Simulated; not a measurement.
# Worked example: self-consistent single point of MnSiNi (P6_3/mmc, 6 atoms in the cell) in the unnamed code

Method of the run: LDA (PW92), PAW files made with PBE (plane waves; the unnamed code).

This input was run:

Unnamed-code input:
```yaml
crystal:
  lattice:
    - [4.056410, 0.000000, 0.000000]
    - [-2.028205, 3.512954, 0.000000]
    - [0.000000, 0.000000, 4.844220]
  atoms:
    - { symbol: Mn, position_ang: [2.028207, 1.170983, 3.633165], spin: 4.0 }
    - { symbol: Mn, position_ang: [-0.000002, 2.341971, 1.211055], spin: 4.0 }
    - { symbol: Si, position_ang: [-0.000002, 2.341971, 3.633165] }
    - { symbol: Si, position_ang: [2.028207, 1.170983, 1.211055] }
    - { symbol: Ni, position_ang: [0.000000, 0.000000, 2.422110] }
    - { symbol: Ni, position_ang: [0.000000, 0.000000, 0.000000] }
basis:
  ecutwfc: 420.0
kpoints:
  mp_grid: { grid: [6, 6, 5] }
hamiltonian:
  xc: lda
  pseudopotentials: { paw: { folder: ./paw }, kind: paw }
magnetization:
  spin_polarized: true
scf:
  occupations: { method: gaussian, width: 0.136 }
output:
  forces: true
  eigenvalues: true
  stress: true
```

Log, with long lists cut:

```
WARN the atoms were moved onto the symmetric positions of the space group found under crystal.symmetry.tolerance 1.0e-5 (fractional …
WARN dft: RAYON_NUM_THREADS=1 ignored (pool sized by the plan → 1); use --threads N
Pseudopotentials: kind: paw
Pseudopotential: Mn, paw, valence charge 15
Pseudopotential: Si, paw, valence charge 4
Pseudopotential: Ni, paw, valence charge 18
Crystal: 6 atoms, lattice volume = 69.030 Å³
Basis set: ecut = 420 eV, 1349 PW (Γ)
Bands: 50, of which v1, the nominal top of the filled ones, is band 37 counted from 1 (36 counted from 0)
Symmetry: 24 space group operations
Space group: P63/mmc (ITA 194), of the structure as read, at distance tolerance 4.1e-5 Å
Magnetic group: BNS 194.263 (UNI 1493), of the structure as read, at distance tolerance 4.1e-5 Å
k-points: 21 of 180
PAW frozen core: Mn, regenerated for the run's functional, and the local potential with it
PAW frozen core: Si, regenerated for the run's functional, and the local potential with it
PAW frozen core: Ni, regenerated for the run's functional, and the local potential with it
Initial density: superposition of atomic densities (chi_scale 0.1, normalization cell)
Starting moments: Σ|m| = 8 μB on 2 of 6 sites
Initial wavefunctions: pseudopotential atomic-orbital guess
Eigensolver: davidson
Functional: x = slater, c = lda
SCF iter   1: F=—  HF=-20446.473164 eV  |F-HF|=—  |Δ(HF+E_count)|=         —  Δρ=1.54e-1 (↑1.54e-1 ↓1.04e-1)  dr2=3.44e0  dr2_m=9.81e0  M=3.813 μB ∫|m|=4.129 μB  β_m=0.30  ethr=3.10e-3  ⟨swp⟩=6.3  Hψ=7786  notcnv=0  defer=14
Mixer restart at iter 1: flushing history
all-band conjugate gradients solve this SCF's bands
preconditioner: auto → Kerker (q_TF=auto, 2.760 Å⁻¹)
spin=Collinear: Kerker preconditioning applied to the charge; magnetization (m = ρ↑ − ρ↓) channel mixes plain (no charge-response kernel on spin).
SCF iter   2: F=—  HF=-20444.259962 eV  |F-HF|=—  |Δ(HF+E_count)|=    2.21e0  Δρ=6.84e-2 (↑6.84e-2 ↓6.49e-2)  dr2=3.14e-1  dr2_m=2.72e0  M=4.465 μB ∫|m|=4.836 μB  β_m=0.42  ethr=3.10e-3  ⟨swp⟩=2.7  Hψ=3520  notcnv=0  defer=199
SCF iter   3: F=—  HF=-20446.937840 eV  |F-HF|=—  |Δ(HF+E_count)|=    2.68e0  Δρ=4.25e-2 (↑2.57e-2 ↓4.25e-2)  dr2=3.51e-1  dr2_m=6.88e-1  M=4.359 μB ∫|m|=4.760 μB  β_m=0.57  ethr=4.24e-4  ⟨swp⟩=2.4  Hψ=4021  notcnv=0  defer=199
SCF iter   4: F=—  HF=-20448.232383 eV  |F-HF|=—  |Δ(HF+E_count)|=    1.29e0  Δρ=2.89e-2 (↑2.89e-2 ↓2.49e-2)  dr2=8.96e-1  dr2_m=2.02e-1  M=4.003 μB ∫|m|=4.413 μB  β_m=0.58  ethr=4.24e-4  ⟨swp⟩=2.6  Hψ=4000  notcnv=0  defer=205
SCF iter   5: F=—  HF=-20448.055820 eV  |F-HF|=—  |Δ(HF+E_count)|=   1.77e-1  Δρ=7.60e-3 (↑5.25e-3 ↓7.60e-3)  dr2=1.13e-1  dr2_m=5.43e-3  M=3.689 μB ∫|m|=4.113 μB  β_m=0.67  ethr=4.24e-4  ⟨swp⟩=2.3  Hψ=3977  notcnv=0  defer=205
SCF iter   6: F=—  HF=-20448.042118 eV  |F-HF|=—  |Δ(HF+E_count)|=   1.37e-2  Δρ=1.22e-2 (↑1.22e-2 ↓7.52e-3)  dr2=1.51e-1  dr2_m=7.11e-3  M=3.465 μB ∫|m|=3.857 μB  β_m=0.84  ethr=1.53e-4  ⟨swp⟩=2.0  Hψ=3481  notcnv=0  defer=211
SCF iter   7: F=—  HF=-20448.131328 eV  |F-HF|=—  |Δ(HF+E_count)|=   8.92e-2  Δρ=3.58e-3 (↑3.58e-3 ↓2.23e-3)  dr2=1.26e-2  dr2_m=6.01e-4  M=3.675 μB ∫|m|=4.066 μB  β_m=0.92  ethr=1.53e-4  ⟨swp⟩=2.0  Hψ=3131  notcnv=0  defer=211
   [... 2 lines left out ...]
SCF iter  10: F=—  HF=-20448.143325 eV  |F-HF|=—  |Δ(HF+E_count)|=   4.20e-6  Δρ=1.20e-4 (↑1.17e-4 ↓1.20e-4)  dr2=2.56e-5  dr2_m=6.18e-7  M=3.756 μB ∫|m|=4.144 μB  β_m=0.94  ethr=5.11e-8  ⟨swp⟩=2.0  Hψ=3566  notcnv=0  defer=210
SCF iter  11: F=—  HF=-20448.143328 eV  |F-HF|=—  |Δ(HF+E_count)|=   2.99e-6  Δρ=6.07e-5 (↑5.75e-5 ↓6.07e-5)  dr2=6.07e-6  dr2_m=4.71e-7  M=3.756 μB ∫|m|=4.144 μB  β_m=0.97  ethr=3.46e-8  ⟨swp⟩=1.5  Hψ=2168  notcnv=0  defer=210
SCF iter  12: F=—  HF=-20448.143328 eV  |F-HF|=—  |Δ(HF+E_count)|=   1.33e-7  Δρ=4.71e-5 (↑4.71e-5 ↓1.35e-5)  dr2=1.02e-6  dr2_m=4.52e-7  M=3.755 μB ∫|m|=4.143 μB  β_m=0.94  ethr=8.20e-9  ⟨swp⟩=2.1  Hψ=2691  notcnv=0  defer=210
SCF iter  13: F=—  HF=-20448.143328 eV  |F-HF|=—  |Δ(HF+E_count)|=   3.40e-7  Δρ=3.03e-5 (↑3.03e-5 ↓2.71e-5)  dr2=1.36e-6  dr2_m=5.08e-8  M=3.755 μB ∫|m|=4.143 μB  β_m=0.88  ethr=1.38e-9  ⟨swp⟩=2.0  Hψ=3276  notcnv=0  defer=210
SCF iter  14: F=—  HF=-20448.143328 eV  |F-HF|=—  |Δ(HF+E_count)|=   3.62e-8  Δρ=6.93e-6 (↑6.93e-6 ↓6.70e-6)  dr2=7.34e-8  dr2_m=4.95e-9  M=3.755 μB ∫|m|=4.143 μB  β_m=0.94  ethr=1.38e-9  ⟨swp⟩=2.0  Hψ=2614  notcnv=0  defer=210
SCF iter  15: F=-20448.143328 eV  HF=-20448.143328 eV  |F-HF|=1.05e-9  |Δ(HF+E_count)|=   1.99e-9  Δρ=8.18e-7 (↑8.18e-7 ↓7.31e-7)  dr2=1.17e-9  dr2_m=2.90e-12  M=3.755 μB ∫|m|=4.143 μB  ethr=9.92e-11  ⟨swp⟩=7.6  Hψ=8472  notcnv=0
SCF 1 converged in 15 iterations: F = -20448.143328 eV  dr2 = 1.17e-9
SCF converged after 15 iterations
Magnetization: 3.7548 μB (38.8774 up, 35.1226 down)
Absolute magnetization: 4.1494 μB (∫|ρ↑−ρ↓|, with the PAW one-centre terms)
Spin contamination: 0.1354 ħ² per cell (⟨S²⟩ above its minimum at these occupations)
Per-site moments (μB) at R_I (Å): [(1.6699011158180572, 0.9660623648727196), (1.669901115818057, 0.9660623648727196), (-0.0421072430001641, 0.9660623648727196), (-0.042107243000163726, 0.9660623648727196), (0.1546650941249805, 0.9991203749999998), [...]
Free energy (F): -20448.143328 eV
Harris-Foulkes:  -20448.143328 eV  (|F-HF|=1.05e-9)
Internal energy: -20448.090771 eV  (E = F + TS)
E sigma→0 (E₀):  -20448.117050 eV
Entropy (-TS):   -0.052557 eV (-8.759 meV/atom)
Fermi energy:    16.141847 eV
--- Per-component energies (eV) ---
  E_band       = -982.942965
  E_kinetic    = 1414.849098
  E_local      = -11268.544379  (includes V_loc(G=0)·N_el)
  E_nonlocal   = 751.882169
  E_hartree    = 5351.542141
  E_xc         = -559.141327
  E_vxc        = -673.621926  (∫ρ·V_xc dr)
  E_paw        = -6694.260405  (= ΣΔE_a)
  E_vpaw       = -1910.589564  (= ΣTr[D̂ρ^β])
  E_aug_tail   = 0.001878  (compensation charges beyond the density's cutoff)
  E_ewald      = -9446.224757
  E_core_change = 1.804811  (= ΣΔE_core)
  E_smearing   = -0.052557  (= −TS)
  E_closure    = -0.000000  (closes the sum)
  Σ components = -20448.143328   (vs F -20448.143328, Δ=0.00e0)
--- Forces (eV/Å), atoms counted from 1 ---
  atom   1  Mn     0.00000000    -0.00000000     0.00000000
   [... zero for the other atoms too ...]
  max |Σ_I F_I| component: 2.31e-18 eV/Å
--- Stress (GPa, compression-positive) ---
      -14.042028       0.000000       0.000000
        0.000000     -14.042028       0.000000
        0.000000       0.000000     -13.839915
  P = ⅓ Tr σ = -13.9747 GPa (-139.747 kbar)
  The stress holds the Pulay correction. Without it, at fixed plane waves, as pw.x and ABINIT print it: P = -14.0995 GPa
--- Band table (eV; the first three rows and the last of 42) ---
  k-point 0 ↑: bands = ["-86.3524", "-86.3349", "-62.8545", "-62.8517", "-47.2717", "-47.1741", "-47.1741", "-47.1583", "-47.1583", "-47.1118", "-32.0494", "-32.0240", "-32.0039", "-32.0039", "-31.9936", "-31.9936", "4.2206", "8.4353", "10.5043", [...]
  k-point 1 ↑: bands = ["-86.3507", "-86.3366", "-62.8542", "-62.8520", "-47.2565", "-47.1726", "-47.1726", "-47.1598", "-47.1598", "-47.1272", "-32.0471", "-32.0265", "-32.0029", "-32.0029", "-31.9946", "-31.9946", "4.4774", "7.6686", "11.0157", [...]
  k-point 2 ↑: bands = ["-86.3464", "-86.3409", "-62.8535", "-62.8527", "-47.2168", "-47.1687", "-47.1687", "-47.1674", "-47.1638", "-47.1638", "-32.0409", "-32.0331", "-32.0003", "-32.0003", "-31.9971", "-31.9971", "5.2220", "6.3624", "11.5303", [...]
  k-point 20 ↓: bands = ["-86.1483", "-86.1429", "-61.0406", "-61.0406", "-47.0336", "-46.9838", "-46.9745", "-46.9745", "-46.9696", "-46.9696", "-30.3025", "-30.3025", "-30.2346", "-30.2307", "-30.2307", "-30.2295", "7.7675", "7.7675", "10.3491", [...]
```

The run converged in 15 iterations.

The starting cell comes from a database of computed structures (which also holds hypothetical and non-ambient phases and stackings), without a prior relaxation at this level. The magnetic order is the one reached from the typed start; others were not searched systematically. With a pressure of about -14 GPa the cell is away from its equilibrium volume at this level. The unnamed code's pressure includes its estimate of the finite-basis (Pulay) stress.
